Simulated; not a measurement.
## A computed series for Al2CdS4: response to strain

The reference is Al₂CdS₄ (space group I-4, No. 82).

```
CELL_PARAMETERS angstrom
     -2.76063     2.76063     5.07689
      2.76063    -2.76063     5.07689
      2.76063     2.76063    -5.07689
ATOMIC_POSITIONS crystal
  Al 0.50000 0.50000 0.00000
  Al 0.25000 0.75000 0.50000
  Cd 0.00000 0.00000 0.00000
  S  0.40417 0.86393 0.99603
  S  0.86790 0.40814 0.00397
  S  0.13607 0.13210 0.54024
  S  0.59186 0.59583 0.45976
```

Strains are applied to the cell and any free atomic positions relax.

Computed with PBEsol/PAW, without spin-orbit coupling.

Notes on the quantities. pressure: mean of the normal stresses, compression positive.

```tsv
isotropic strain (%)	pressure (GPa)
0	0.0
0.75	-0.9
1.5	-1.7
2.25	?
3	-3.1
```

**Question.** Fit P = P₀ − Bδ + Cδ² with δ = (1 + ε)³ − 1 to the rows shown and predict the withheld row.

**Answer.** Least squares on the printed values gives P₀ = 0.0 GPa, B = 41.1 GPa (at held cell shape), C = 82.8 GPa (largest residual 0.0 GPa); this predicts -2.4 GPa, and the run gives -2.4 GPa, in agreement.

No phonon test of stability was made.
